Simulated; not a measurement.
A 143-atom cell of Ti vacancy in TiB2 (P6/mmm), charge 0, off equilibrium (a step of a relaxation). Computed with PBE, PAW (plane waves to 420 eV). 4×4×4 Γ-centred k-points, no spin polarisation. The relaxation began from host sites. No random moves were made, so the site's symmetry is held.

```
143
Lattice="12.128 0.000 0.000 -6.064 10.503 0.000 0.000 0.000 9.673" Properties=species:S:1:pos:R:3 pbc="T T T"
B      0.000     1.750     1.612
B      1.516     0.875     1.612
Ti     0.000     0.000     3.224
B      0.000     1.750     4.836
B      1.516     0.875     4.836
Ti     0.000     0.000     6.448
B      0.000     1.750     8.060
B      1.516     0.875     8.060
Ti    -1.516     2.626     0.000
B     -1.516     4.376     1.612
B      0.000     3.501     1.612
Ti    -1.516     2.626     3.224
B     -1.516     4.376     4.836
B      0.000     3.501     4.836
Ti    -1.516     2.626     6.448
B     -1.516     4.376     8.060
B      0.000     3.501     8.060
Ti    -3.032     5.252     0.000
B     -3.032     7.002     1.612
B     -1.516     6.127     1.612
Ti    -3.032     5.252     3.224
B     -3.032     7.002     4.836
B     -1.516     6.127     4.836
Ti    -3.032     5.252     6.448
B     -3.032     7.002     8.060
B     -1.516     6.127     8.060
Ti    -4.548     7.877     0.000
B     -4.548     9.628     1.612
B     -3.032     8.753     1.612
Ti    -4.548     7.877     3.224
B     -4.548     9.628     4.836
B     -3.032     8.753     4.836
Ti    -4.548     7.877     6.448
B     -4.548     9.628     8.060
B     -3.032     8.753     8.060
Ti     3.032     0.000     0.000
B      3.032     1.750     1.612
B      4.548     0.875     1.612
Ti     3.032     0.000     3.224
B      3.032     1.750     4.836
B      4.548     0.875     4.836
Ti     3.032     0.000     6.448
B      3.032     1.750     8.060
B      4.548     0.875     8.060
Ti     1.516     2.626     0.000
B      1.516     4.376     1.612
B      3.032     3.501     1.612
Ti     1.516     2.626     3.224
B      1.516     4.376     4.836
B      3.032     3.501     4.836
Ti     1.516     2.626     6.448
B      1.516     4.376     8.060
B      3.032     3.501     8.060
Ti     0.000     5.252     0.000
B      0.000     7.002     1.612
B      1.516     6.127     1.612
Ti     0.000     5.252     3.224
B      0.000     7.002     4.836
B      1.516     6.127     4.836
Ti     0.000     5.252     6.448
B      0.000     7.002     8.060
B      1.516     6.127     8.060
Ti    -1.516     7.877     0.000
B     -1.516     9.628     1.612
B      0.000     8.753     1.612
Ti    -1.516     7.877     3.224
B     -1.516     9.628     4.836
B      0.000     8.753     4.836
Ti    -1.516     7.877     6.448
B     -1.516     9.628     8.060
B      0.000     8.753     8.060
Ti     6.064     0.000     0.000
B      6.064     1.750     1.612
B      7.580     0.875     1.612
Ti     6.064     0.000     3.224
B      6.064     1.750     4.836
B      7.580     0.875     4.836
Ti     6.064     0.000     6.448
B      6.064     1.750     8.060
B      7.580     0.875     8.060
Ti     4.548     2.626     0.000
B      4.548     4.376     1.612
B      6.064     3.501     1.612
Ti     4.548     2.626     3.224
B      4.548     4.376     4.836
B      6.064     3.501     4.836
Ti     4.548     2.626     6.448
B      4.548     4.376     8.060
B      6.064     3.501     8.060
Ti     3.032     5.252     0.000
B      3.032     7.002     1.612
B      4.548     6.127     1.612
Ti     3.032     5.252     3.224
B      3.032     7.002     4.836
B      4.548     6.127     4.836
Ti     3.032     5.252     6.448
B      3.032     7.002     8.060
B      4.548     6.127     8.060
Ti     1.516     7.877     0.000
B      1.516     9.628     1.612
B      3.032     8.753     1.612
Ti     1.516     7.877     3.224
B      1.516     9.628     4.836
B      3.032     8.753     4.836
Ti     1.516     7.877     6.448
B      1.516     9.628     8.060
B      3.032     8.753     8.060
Ti     9.096     0.000     0.000
B      9.096     1.750     1.612
B     10.612     0.875     1.612
Ti     9.096     0.000     3.224
B      9.096     1.750     4.836
B     10.612     0.875     4.836
Ti     9.096     0.000     6.448
B      9.096     1.750     8.060
B     10.612     0.875     8.060
Ti     7.580     2.626     0.000
B      7.580     4.376     1.612
B      9.096     3.501     1.612
Ti     7.580     2.626     3.224
B      7.580     4.376     4.836
B      9.096     3.501     4.836
Ti     7.580     2.626     6.448
B      7.580     4.376     8.060
B      9.096     3.501     8.060
Ti     6.064     5.252     0.000
B      6.064     7.002     1.612
B      7.580     6.127     1.612
Ti     6.064     5.252     3.224
B      6.064     7.002     4.836
B      7.580     6.127     4.836
Ti     6.064     5.252     6.448
B      6.064     7.002     8.060
B      7.580     6.127     8.060
Ti     4.548     7.877     0.000
B      4.548     9.628     1.612
B      6.064     8.753     1.612
Ti     4.548     7.877     3.224
B      4.548     9.628     4.836
B      6.064     8.753     4.836
Ti     4.548     7.877     6.448
B      4.548     9.628     8.060
B      6.064     8.753     8.060
```

Which atoms (counted from 1) feel the largest forces, and how much energy is released by the end of this relaxation?


| atom | Fx | Fy | Fz | size (eV/Å) |
|---|---|---|---|---|
| Ti9 | 0.14 | -0.24 | 0.00 | 0.28 |
| Ti27 | -0.14 | 0.24 | 0.00 | 0.28 |
| Ti45 | -0.14 | -0.24 | 0.00 | 0.28 |
| Ti135 | 0.14 | 0.24 | 0.00 | 0.28 |
| Ti108 | 0.28 | 0.00 | 0.00 | 0.28 |
| Ti36 | -0.28 | 0.00 | 0.00 | 0.28 |
| B1 | 0.00 | -0.22 | -0.16 | 0.27 |
| B7 | 0.00 | -0.22 | 0.16 | 0.27 |
| B137 | 0.00 | 0.22 | -0.16 | 0.27 |
| B143 | 0.00 | 0.22 | 0.16 | 0.27 |
| B28 | -0.19 | 0.11 | -0.16 | 0.27 |
| B8 | -0.19 | -0.11 | 0.16 | 0.27 |
| B116 | 0.19 | -0.11 | 0.16 | 0.27 |
| B34 | -0.19 | 0.11 | 0.16 | 0.27 |
| B110 | 0.19 | -0.11 | -0.16 | 0.27 |
| B2 | -0.19 | -0.11 | -0.16 | 0.27 |
| B136 | 0.19 | 0.11 | -0.16 | 0.27 |
| B142 | 0.19 | 0.11 | 0.16 | 0.27 |
Relaxation lowers the energy by 0.068 eV.
